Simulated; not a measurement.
Consider AgI in the wurtzite structure (space group P6_3mc, No. 186; a = 4.5602 Å, c = 7.4505 Å). Axes: x lies along a and z along c of the hexagonal cell.

All numbers come from PBEsol, without spin-orbit coupling.

It is then changed as follows: the cell is stretched by 4.02 % along y with no lateral relaxation, atoms relaxed at fixed cell.

### Question
Predict the stress tensor and what it implies for the stiffness.

### Answer
Stress of the strained cell less that of the base (GPa, compression positive):
```
  -1.08    0.00    0.00
   0.00   -1.65    0.00
   0.00    0.00   -0.96
```

Then −Δσ_ii/ε with ε = 0.0402 gives secant stiffness values (nonlinear terms included at this strain): C22 ≈ 41 GPa, C12 ≈ 27 GPa and C23 ≈ 24 GPa.

As a check, the harmonic strain energy −½ V₀ Δσ:ε is 7.0 meV/atom; the computed energy rise is 7.0 meV/atom.

No phonon test of stability was made.
